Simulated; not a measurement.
# Defect calculation: Cl interstitial in zinc-blende ZnSe

All values below come from PBE, PAW (plane waves to 420 eV). Cell: 64 sites, 2×2×2 repeats of a cell of 8 atoms; final energies on a 2×2×2 shifted mesh. Site at the start: void with 4Zn nearest. Charged cells carry a point-charge image correction with potential alignment at far atoms. Dielectric constants: PBE linear response of the host. Host gap at this level: 1.15 eV. Finite-size and sampling errors can reach tenths of an eV here. PBE underestimates the host's gap, which shifts levels and can delocalise carriers. Spin–orbit coupling is left out. Each state is the lowest found from its start.

Formation energies E_f are given with the Fermi level at the valence-band maximum. Chemical conditions: Se-rich (Δμ(Cl) = -1.08 eV, bounded by ZnCl2 (I-42d); only phases computed here count, gases as isolated molecules at 0 K); Zn-rich (Δμ(Cl) = -1.79 eV, bounded by ZnCl2 (I-42d); only phases computed here count, gases as isolated molecules at 0 K). Reference phases: Cl: Cl2 molecule in a box.

The name describes the start; the neighbours show where the atoms ended.

Charges with a result: +1, 0, −1. Others weren't obtained, and one of them could lie lower, also by skipping a charge.

```csv
charge,moment (μB),largest move off a lattice site (Å),neighbours of the last Cl atom of the defect at the end (Å),image correction with alignment (eV),"E_f, Se-rich (eV)","E_f, Zn-rich (eV)"
+1*,not spin-polarised,0.18,"Zn 2.52, Zn 2.52, Zn 2.52, Zn 2.52",–,–,–
0†,1.0,0.19,"Zn 2.49, Zn 2.50, Zn 2.50, Zn 2.50",0.00,3.49,4.20
−1,not spin-polarised,0.21,"Zn 2.46, Zn 2.46, Zn 2.46, Zn 2.46",0.03,3.67,4.38
```

* At this level the carrier isn't localised at the defect: at charge +1 holes occupy the valence band. Such a state is shallow or no state of the defect, and this cell gives it no level.

† Not settled in this cell, so no level is given: charge 0: a level filled in part, carriers not clearly localised.

No other site or start that was run ended lower by more than 0.1 eV.

Flagged in the runs: a strain field that reaches the edge of the cell.
